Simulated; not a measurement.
This concerns the energy of one form of ZrB2 over another. The value is E(A) − E(B), in meV per atom.

A: ZrB2 (P6₃/mmc), 6 atoms in the cell; this is a structure built by hand that this text hasn't matched to a measured one, k-point mesh 12×12×6 on the run's own vectors.
```xyz
6
Lattice="3.0804 0.0000 0.0000 -1.5402 2.6677 0.0000 0.0000 0.0000 8.5490" Properties=species:S:1:pos:R:3 pbc="T T T"
Zr     1.5402     0.8892     6.4117
Zr     0.0000     1.7785     2.1372
B      1.5402     0.8892     4.0435
B      0.0000     1.7785     4.5055
B      0.0000     1.7785     8.3180
B      1.5402     0.8892     0.2310
```

B: ZrB2 (P6/mmm), 3 atoms in the cell, k-point mesh 12×12×10 on the run's own vectors.
```
CELL_PARAMETERS angstrom
      3.17065     0.00000     0.00000
     -1.58533     2.74586     0.00000
      0.00000     0.00000     3.54309
ATOMIC_POSITIONS crystal
  Zr 0.00000 0.00000 0.00000
  B  0.33333 0.66667 0.50000
  B  0.66667 0.33333 0.50000
```

Computed with an electronic-structure code (plane waves, PAW), the program's default PAW set, cutoff 420 eV, 500 eV for r2SCAN. The structures are at rest with PBE; other levels are single points on them. Neutral cells; Fermi-Dirac smearing of at most 0.05 eV in the solids, energies taken to zero width. The lattices are those relaxed with PBE, so at other levels the solids can be strained, which adds to the spread. A dispersion term (D3(BJ), or D4 for r2SCAN) was computed beside these levels and is taken off wherever the name lacks it. Static lattices, no vibrational contributions. No structure search was made; lower ones may exist. No phonons were computed, so the higher form may be unstable once its symmetry is let go.

Q: Predict the value from PBE.

A: 874 meV/atom for A less B, so ZrB2 (P6/mmm) (B) lies lower.

Q: What do the other levels give, and how wide is the spread?

A: 
```csv
Functional,value (meV/atom),less PBE
r2SCAN,908,34
```

The levels span 34 meV/atom, from PBE (874) to r2SCAN (908).

The program is a code for electronic structure.
